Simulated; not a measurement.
L1₀ (CuAu-type) PdMn was calculated with r²SCAN+rVV10 (plane waves, PAW).

Numerical settings: plane-wave cutoff 560 eV, 18×18×16 k mesh (along the axes of the cell as run), Fermi–Dirac smearing 0.05 eV, spin-polarised start, scalar-relativistic PAW data made under PBE.

Computed at the level's own relaxed cell.

### Question
Give the computed lattice parameter a (two-atom tetragonal cell) and lattice parameter c (two-atom tetragonal cell).

### Answer

- lattice parameter a (two-atom tetragonal cell) = 3.002 Å
- lattice parameter c (two-atom tetragonal cell) = 3.299 Å

The run finds no gap.

Note: the magnetic order was assumed, not searched for or taken from measurement.

Computed values are for the static lattice.

Cost on a shared machine: about 14 core-minutes (a rough figure).

The program is a first-principles code.
